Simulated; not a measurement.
**Element substitutions in PbGeO3**

Take PbGeO$_{3}$ in the cubic perovskite structure (space group Pm-3m, No. 221; a = 3.841 Å; a cell from a computed database, its experimental status unchecked) as the base.

Each row replaces one element on all its sites; cell and atoms are relaxed.

The values are results of PBEsol, no spin-orbit coupling, not measurements.

```csv
variant,density,shortest interatomic distance
base,9.61 g/cm³,1.920 Å
Pb → Sn,7.16 g/cm³,1.908 Å
Pb → Tl,9.78 g/cm³,1.904 Å
Pb → Mo,6.78 g/cm³,1.879 Å
```

The magnetic state is the one reached from the starting moments; the real material's order can differ, and small cells can't hold many antiferromagnetic ones. Whether these cells are dynamically stable was not tested. As relaxed here, MoGeO3 is a hypothetical phase, not in the database extracts checked. For SnGeO3 and TlGeO3 in this form, whether it has been made was not checked. No Hubbard U is applied, and correlation can decide whether such a compound is a metal. Spin-polarised in the final run: MoGeO3; the other runs are not. An odd electron count without spin: TlGeO3. Many cubic perovskites are stable only at high temperature; tilts and polar distortions were not tested.
